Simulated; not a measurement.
A 16-atom cell of (Si,C) started in the diamond structure, site fractions Si 0.875, C 0.125, short-range order -0.14 in the first shell of the mixed sites (0 is random, a negative value favours unlike neighbours), space group Amm2 at the end, an ordered arrangement that its symmetry holds. The mixed sublattice has 16 sites.

The mixing enthalpy is taken against the end members in the diamond type, relaxed in the same cell and mesh.

Methods: PBE (plane waves to 420 eV, PAW); HSE06 (plane waves to 420 eV, PAW). Geometries and values that name no level are of the first. Scalar-relativistic, without spin–orbit coupling; PBE gaps are too small against experiment. Its k-point mesh 4×4×4, Fermi–Dirac width 0.01 eV. HSE06 ran on meshes of its own (3×3×3); its edges and gaps are taken over the mesh and over extra points off it, mostly where PBE has its edges.

```json
[
 {"cell": "Si", "energy at zero smearing (eV)": "-10172.932"},
 {"cell": "C", "energy at zero smearing (eV)": "-4012.920"},
 {"cell": "CSi7", "energy at zero smearing (eV)": "-9399.616"}
]
```

Work out the mixing enthalpy per mixed site and the interaction parameter Ω of a regular solution.

With x = 2/16 of the second end member, ΔH = [-9399.616 − 14/16 × (-10172.932) − 2/16 × (-4012.920)] / 16 = 207 meV against the separate end members. Ω = ΔH / x(1 − x) = 1894 meV.
